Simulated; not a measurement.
A structure of Pt-slab on Ti-slab (a run towards one local minimum of the spacing) (facing atoms over hollows or bridges; layers strained to one cell) off equilibrium:

```yaml
crystal:
  lattice:
    - [2.87922, 0.00000, 0.00000]
    - [-1.43961, 2.49348, 0.00000]
    - [0.00000, 0.00000, 33.95700]
  atoms:
    - { symbol: Ti, position: [0.33333, 0.66667, 0.26504] }
    - { symbol: Ti, position: [0.66667, 0.33333, 0.33277] }
    - { symbol: Ti, position: [0.33333, 0.66667, 0.40051] }
    - { symbol: Ti, position: [0.66667, 0.33333, 0.46824] }
    - { symbol: Pt, position: [0.33333, 0.66667, 0.53450] }
    - { symbol: Pt, position: [0.66667, 0.33333, 0.60132] }
    - { symbol: Pt, position: [0.00000, 0.00000, 0.66814] }
    - { symbol: Pt, position: [0.33333, 0.66667, 0.73496] }
```

Calculation: PBE+D3(BJ) (plane waves to 420 eV, PAW). No spin–orbit coupling; the runs are not spin-polarised. Its k-point mesh 18×18×1, Fermi–Dirac width 0.05 eV. A dipole correction is on.

**Question.** What forces act on the atoms (eV/Å, in the order given)?

**Answer.** 
```tsv
atom	Fx	Fy	Fz
Ti1	0.000	0.000	0.436
Ti2	0.000	0.000	-0.606
Ti3	0.000	0.000	0.457
Ti4	0.000	0.000	0.746
Pt5	0.000	0.000	-0.917
Pt6	0.000	0.000	0.418
Pt7	0.000	0.000	-0.207
Pt8	0.000	0.000	-0.325
```
